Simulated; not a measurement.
Functionals compared on O on the 1x1 (110) surface of 3C silicon carbide (cut with top plane C + Si), one in a 2x2 cell, started at the site 'over Si at depth 1.5 Å', in the program (plane waves, PAW). The structure was relaxed with PBE; the other rows are single points on it, each with its references at the same level. Cutoff 420 eV (500 eV for r2SCAN).

Model: 49-atom slab, 7.7 Å thick at the start under the adsorbate (thin: gaps and levels are the slab's own), 3x3x1 mesh, Fermi-Dirac 0.01 eV, dipole correction, 24 atoms held, the rest relaxed; held to the start's symmetry, so lower structures may exist; spin-polarised, no spin-orbit, no U, no dispersion correction. The starting moment vanished. At the end it is bonded to C. In PBE it is, or lies within 0.03 eV of, the lowest of the starts that converged. These notes are the PBE run's. RPBE: The program's check for a lower electronic state was not made. r2SCAN: The program's check for a lower electronic state was not made. Adsorption energies are against ½ O2(g). A negative adsorption energy means that the adsorbate is more stable on the surface than in its reference.

| functional | adsorption energy (eV) | magnetic moment of the cell (μB) | rough cost of the single point |
|---|---|---|---|
| PBE | -1.86 | 0.00 | – |
| RPBE | ? | 0.00 | about 4 core-minutes (a rough figure) |
| r2SCAN | -1.71 | 0.00 | about 8 core-minutes (a rough figure) |

Problem. Some entries are withheld; supply them.

Solution. 
- RPBE, adsorption energy (eV): -1.65

The program is a first-principles code.
